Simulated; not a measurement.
Consider this model of amorphous silicon (Si₆₄).

```xyz
64
Lattice="10.9329 0.0000 0.0000 0.0000 10.9329 0.0000 0.0000 0.0000 10.9329" Properties=species:S:1:pos:R:3 pbc="T T T"
Si     1.4136     3.8642     7.8442
Si     1.9809     1.8060     4.7899
Si     7.7676     7.6286     5.6380
Si    10.6042     8.2889     0.4713
Si     8.6686     5.4537     8.6250
Si     0.9444     0.7567    10.0044
Si     5.6503     8.1932     9.6561
Si     7.7448     4.4343    10.6041
Si     4.5334     3.5778     0.1522
Si     4.6587     7.2840     7.6985
Si     1.3989     7.6869     1.9782
Si     9.0866     6.8620     3.8764
Si    10.1743     3.3139     5.1403
Si     1.6421     5.9309     8.9783
Si    10.5740    10.6032     0.8552
Si     7.4850     9.6710     6.6766
Si     4.6330     4.0698     4.9933
Si     3.0336     9.1621     3.4262
Si     0.0726     3.8677     1.4883
Si     8.3449     4.7245     4.4971
Si     8.2357     0.1441     1.2539
Si     5.3437     8.8850     6.0804
Si    10.4481     2.6297    10.4760
Si     2.7850     9.9923    10.5292
Si     2.2951     7.6522     7.4081
Si     8.1480     2.1207    10.8599
Si     1.8679     5.3541     1.9412
Si     2.4541     0.5121     6.6919
Si     1.3722     3.9961     5.5026
Si     2.6915     0.0116     1.7717
Si     5.8961    10.6630     1.2252
Si     7.4280     5.5440     6.6344
Si     9.5293     5.4705     0.7392
Si     0.7383     0.4258     3.0546
Si     6.0671     4.9960     1.2913
Si    10.2370     2.3427     3.0642
Si     8.6963     7.5042     1.6507
Si    10.8466     9.9154     4.7914
Si     4.4542     1.6211     1.7626
Si     7.8456     3.3766     2.4617
Si     9.6340     1.7503     6.8469
Si     2.3538     7.3443     5.0511
Si     3.1085     5.5172    10.8965
Si    10.4513     6.5699     9.7636
Si     4.0040    10.6271     5.1221
Si    10.0560     3.5415     8.3794
Si     5.0960     8.6685     2.2583
Si     5.1986     4.8743     7.2131
Si     6.1002     5.2705     3.6831
Si     8.1127     1.2251     3.3062
Si     8.7417     0.1508     5.3104
Si     5.1306    10.4846     9.9602
Si     0.2690     7.7217     4.0266
Si     3.7916     7.8151     0.3100
Si     4.9881     2.9076     8.8151
Si     2.7236     1.9761     8.5532
Si     6.7137     1.1905     9.1655
Si     4.2770     1.8633     4.1240
Si    10.4508     0.0186     8.2787
Si     0.9628     9.6676     6.9546
Si     6.4983     7.2924     0.7202
Si     8.1587    10.2154     8.8689
Si     5.8042     7.5240     4.1963
Si     2.7806     5.2384     4.1475
```

Calculation: PBE, scalar-relativistic without spin-orbit coupling (plane waves to 420 eV, PAW).

The cell was made by melting and quenching with the CHGNet potential and then relaxed with DFT. The hot cell started wider than the set density and was brought back towards it in steps. It is the lowest in DFT energy of 2 quenches. It is a model cell: composition and starting density were chosen by hand, and all elements were melted together. No dispersion term was used. A short ab initio anneal came between quench and relaxation. Its density started from a set value of 2.28 and ended at 2.28 g/cm³. The simulated quench (nominally 58 K/ps over its main leg) is rapid and tends to freeze in more defects than a deposited or slowly cooled glass has. Values belong to this one cell and scatter from quench to quench. The volume was held where the preparation left it, at a PBE pressure of 0.2 GPa. Stress components on the final sampling reach 0.9 GPa. On a 2×2×2 Γ-centred mesh force components of up to 0.26 eV/Å stay, since the relaxation ran on one k-point at (1/4, 1/4, 1/4).

Neighbours within Si-Si 2.70 Å count as bonded.

**Question.** Give the coordination numbers, mean bond lengths and angles.

**Answer.** 
```yaml
Mean coordination of Si: 4.09 (1 with 3, 56 with 4, 7 with 5)
Mean Si-Si bond: 2.401 Å (spread 0.072 Å, 131 counted)
Bond angle at Si: mean 107.7°, spread 18.3°
```

**Question.** Which atoms depart from the most common coordination of their element?

**Answer.** Si6 has 5 (Si59 2.36 Å, Si23 2.40 Å, Si15 2.46 Å, Si24 2.56 Å, Si56 2.60 Å); Si18 has 5 (Si47 2.42 Å, Si45 2.44 Å, Si30 2.46 Å, Si42 2.53 Å, Si11 2.64 Å); Si20 has 5 (Si12 2.35 Å, Si13 2.40 Å, Si49 2.45 Å, Si32 2.47 Å, Si40 2.49 Å); Si34 has 5 (Si30 2.37 Å, Si36 2.39 Å, Si38 2.40 Å, Si2 2.54 Å, Si15 2.57 Å); Si35 has 5 (Si9 2.38 Å, Si8 2.40 Å, Si61 2.41 Å, Si49 2.41 Å, Si40 2.67 Å); Si36 has 5 (Si13 2.29 Å, Si19 2.32 Å, Si34 2.39 Å, Si50 2.41 Å, Si40 2.67 Å); Si47 has 5 (Si63 2.36 Å, Si31 2.38 Å, Si18 2.42 Å, Si54 2.50 Å, Si61 2.50 Å); Si62 has 3 (Si16 2.36 Å, Si57 2.41 Å, Si59 2.48 Å).

**Question.** What Bader charges do the atoms carry, from a run on one k-point at (1/4, 1/4, 1/4)?

**Answer.** Means (range): Si -0.00 e (-0.15 to +0.10).
```tsv
atom	charge (e)
Si1	+0.01
Si2	-0.04
Si3	-0.15
Si4	+0.06
Si5	+0.01
Si6	+0.04
Si7	-0.07
Si8	+0.02
Si9	+0.04
Si10	+0.07
Si11	+0.00
Si12	+0.06
Si13	-0.00
Si14	+0.02
Si15	+0.09
Si16	+0.03
Si17	+0.09
Si18	+0.08
Si19	+0.03
Si20	-0.05
Si21	+0.03
Si22	+0.03
Si23	-0.03
Si24	+0.04
Si25	+0.02
Si26	-0.05
Si27	+0.01
Si28	-0.02
Si29	-0.06
Si30	-0.04
Si31	+0.04
Si32	+0.02
Si33	-0.06
Si34	-0.08
Si35	-0.06
Si36	-0.12
Si37	-0.06
Si38	+0.00
Si39	+0.01
Si40	+0.09
Si41	-0.03
Si42	-0.00
Si43	+0.04
Si44	-0.04
Si45	+0.00
Si46	-0.01
Si47	-0.08
Si48	+0.03
Si49	+0.01
Si50	-0.11
Si51	+0.03
Si52	-0.01
Si53	-0.04
Si54	-0.00
Si55	+0.06
Si56	+0.03
Si57	+0.00
Si58	-0.02
Si59	-0.01
Si60	+0.02
Si61	+0.02
Si62	+0.10
Si63	-0.13
Si64	+0.06
```
